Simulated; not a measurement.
Cu_Li in rock-salt LiF (start: the Li site; 64-site cell, 2×2×2 shifted sampling). Computed with PBE, PAW (plane waves to 420 eV). Total energies of the localised charge states, counted from that of charge +1, and their image corrections (point charge with alignment); the host's valence-band maximum lies at 0.763 eV on the cells' energy zero and its gap is 8.83 eV.

| charge | moment (μB) | E − E(first) (eV) | correction (eV) |
|---|---|---|---|
| +1 | 1.0 | 0.000 | 0.574 |
| 0 | not spin-polarised | 4.645 | 0.000 |
| −1 | 1.0 | 13.016 | -0.156 |

Q: Derive the transition levels above the valence-band maximum and say which of them are thermodynamic.

A: A level is the Fermi energy at which two charges have equal formation energy: ε(q/q′) = [E(q′) + corr(q′) − E(q) − corr(q)] / (q − q′) − E_VBM.
ε(+1/0) = [(4.645 + 0.000) − (0.000 + 0.574)] / 1 − 0.763 = 3.31 eV
ε(0/−1) = [(13.016 + -0.156) − (4.645 + 0.000)] / 1 − 0.763 = 7.45 eV
Thermodynamic levels at least 0.1 eV inside the gap: (+1/0) at 3.31 eV; (0/−1) at 7.45 eV. They hold to tenths of an eV in this cell. Only the charges listed were compared.
